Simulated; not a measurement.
```
C
1.0
    0.10939     1.88006     1.88006
    1.88006     0.10939     1.88006
    1.88006     1.88006     0.10939
C
2
Direct
  0.99872   0.99872   0.99872
  0.25128   0.25128   0.25128
```

Calculation: r2SCAN, rigid bands (plane waves, PAW, scalar-relativistic). Condition of this run: uniaxial stress along [111] of -77 GPa (compression positive) (the target of the relaxation). Geometry: cell and atoms relaxed with PBEsol, then loaded as said.

Task: What conductivity effective mass do dilute electrons have at 300 K, taken from the conductivity averaged over all directions?

Result: 0.193 mₑ.

Task: What conductivity effective mass do dilute holes have at 300 K, averaged in the same way?

Result: 0.21 mₑ.

Task: And the band gap?

Result: 3.20 eV at this level; semilocal functionals usually fall short of the measured gap.

Under this tension both carriers are much lighter along [111] than across it, which the averaged masses hide. Rigid bands, one relaxation time for all states, no polarons. Spin-orbit coupling is left out. Geometry: cell and atoms relaxed with PBEsol.
